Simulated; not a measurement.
# MoSi2: response to strain

Start from MoSi$_{2}$ (space group I4/mmm, No. 139; relaxed with 0.1 eV smearing).

```yaml
crystal:
  lattice:
    - [-1.60839, 1.60839, 3.93729]
    - [1.60839, -1.60839, 3.93729]
    - [1.60839, 1.60839, -3.93729]
  atoms:
    - { symbol: Si, position: [0.66492, 0.66492, 0.00000] }
    - { symbol: Si, position: [0.33508, 0.33508, 0.00000] }
    - { symbol: Mo, position: [0.00000, 0.00000, 0.00000] }
```

Cartesian axes are those of the cell as printed.

Strains are applied to the cell and any free atomic positions relax.

Level of theory: plane-wave PAW DFT at the PBE level (unnamed code 420 eV), scalar-relativistic without spin-orbit coupling.

Notes on the quantities. energy relative to the base: free energy F.

```tsv
uniaxial strain ε_xx (%)	energy relative to the base (meV/atom)
0	0.0
0.5	0.4
1	1.6
1.5	?
2	6.4
2.5	9.9
3	14.1
```

Problem. Fit ΔE = Aε² + Bε³ (ε in %) to the rows shown and predict the withheld row.

Solution. Least squares on the printed values gives A = 1.66 and B = -0.030 meV/atom (largest residual 0.0 meV/atom); this predicts 3.6 meV/atom, and the run gives 3.6 meV/atom, in agreement.

No phonon test of stability was made. The final runs are not spin-polarised.
